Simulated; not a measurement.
Consider a (10-10) superlattice of 8 layers of AlN and 2 of GaN (both in the wurtzite type), in-plane lattice that of AlN; the cell holds Al16N20Ga4.

The numbers are results of PBE (plane waves to 420 eV, PAW), not measurements. Spin–orbit coupling is left out; PBE gaps are too small against experiment. Its k-point mesh 8×5×1, Fermi–Dirac width 0.01 eV.

Predict its period and gap.


| Property | Value |
|---|---|
| period | 27.38 Å |
| in-plane lattice vector | 3.130 Å |
| strain of bulk GaN held on this lattice, in plane and along the normal | -2.73 and -4.30 %, then +2.30 % |
| PBE gap of the superlattice over the mesh and listed points off it | 2.96 eV |
